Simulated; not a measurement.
A periodic cell of Ge (diamond structure) whose third vector is tilted, so that it holds one planar fault; atoms relaxed along the normal.

```xyz
12
Lattice="4.0733 0.0000 0.0000 0.0000 4.0733 0.0000 0.6789 0.0000 17.2817" Properties=species:S:1:pos:R:3 pbc="T T T"
Ge     0.0000     0.0000    16.6082
Ge     0.0000     2.0367     0.6735
Ge     2.0367     2.0367     2.1529
Ge     2.0367     0.0000     3.5965
Ge     0.0000     0.0000     5.0384
Ge     0.0000     2.0367     6.4804
Ge     2.0367     2.0367     7.9203
Ge     2.0367     0.0000     9.3614
Ge     0.0000     0.0000    10.8013
Ge     0.0000     2.0367    12.2432
Ge     2.0367     2.0367    13.6852
Ge     2.0367     0.0000    15.1288
```

k-points: Γ-centred 7×7×2 mesh; occupations: Fermi-Dirac, 0.050 eV; spin polarisation not allowed. No spin-orbit coupling.

### Question
By how much is the crystal slipped, and what fault energy does PBE give against the unslipped cell?

### Answer
On the {100} plane the upper crystal moved by 2/12 of 1/2<110>, a shift of (0.68, 0.00) Å; the fault energy is 315 mJ/m² at the held height of the stack.
